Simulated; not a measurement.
```yaml
crystal:
  lattice:
    - [4.37460, 0.00000, 0.00000]
    - [0.00000, 6.18662, 0.00000]
    - [0.00000, 0.00000, 19.37460]
  atoms:
    - { symbol: As, position: [0.75000, 0.50553, 0.37424] }
    - { symbol: In, position: [0.25000, 0.28593, 0.40727] }
    - { symbol: As, position: [0.25000, 0.96367, 0.50000] }
    - { symbol: In, position: [0.75000, 0.70341, 0.50000] }
    - { symbol: As, position: [0.75000, 0.50553, 0.62576] }
    - { symbol: In, position: [0.25000, 0.28593, 0.59273] }
```

No spin polarisation.

Method: PBE, PAW, cutoff 420 eV, scalar-relativistic without spin-orbit coupling, earlier PAW set. Γ-centred 8×6×1 mesh, Fermi–Dirac width 0.05 eV. The cell is a slab with vacuum along z.

### Question
Predict the gap character, band gap and layer's space group.

### Answer
* **Gap character**: indirect, Γ → X
* **Band gap**: 0.55 eV
* **Layer's space group (with vacuum)**: Pmm2 (No. 25)

No phonon test of stability was made. The cell was made from InAs in the zinc blende structure (space group F-43m, No. 216) by this change: a free-standing slab of 3 layers (6 atoms, 2 a layer) is cut normal to [110], with 15 Å of vacuum and the in-plane cell held at bulk.
